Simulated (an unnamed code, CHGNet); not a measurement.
Fluorite HgF2: lattice parameter a by level of theory

No measured value is used here.

```
level (code)           value (Å)
---------------------  ---------
CHGNet 0.3.0 (CHGNet)      5.633
PBE (unnamed code)               5.644
rVV10 (unnamed code)                 ?
r²SCAN+SOC (unnamed code)        5.543
```

Problem. What belongs in the gaps?

Solution. 
- rVV10 (unnamed code), value (Å): 5.625

Density-functional levels without +SOC have no spin–orbit coupling. Cutoffs differ between the levels. The unnamed code's density-functional and Hartree–Fock values are scalar-relativistic unless marked +SOC, with PAW data made under PBE.

Machine-learned potentials (CHGNet 0.3.0) are trained on DFT data, which may include these solids.
